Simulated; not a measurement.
A calculation on LiAlO2 (R-3m, No. 166; structure not from a measured cell) returned lattice constant a 2.826 Å, lattice parameter c 14.351 Å, equilibrium volume per atom 8.27 Å³/atom.

Problem. Which level of theory produced these numbers?
A. r²SCAN
B. PBEsol
C. PBE-D3(BJ)
D. PBE

Solution. D, PBE

The others give: r²SCAN 2.797 Å, 14.162 Å, 7.99 Å³/atom; PBEsol 2.802 Å, 14.189 Å, 8.04 Å³/atom; PBE-D3(BJ) 2.799 Å, 14.100 Å, 7.97 Å³/atom.

Unless a cell is named, each level is at its own relaxed cell (PBE 8.27, PBE-D3(BJ) 7.97, PBEsol 8.04, r²SCAN 7.99 Å³/atom).

Caveats: the relaxation could not lower the start's symmetry, so the cell can be a saddle point above a distorted one (r²SCAN, PBEsol, PBE-D3(BJ), PBE). The program's density-functional and Hartree–Fock values are scalar-relativistic unless marked +SOC, with PAW data made under PBE.
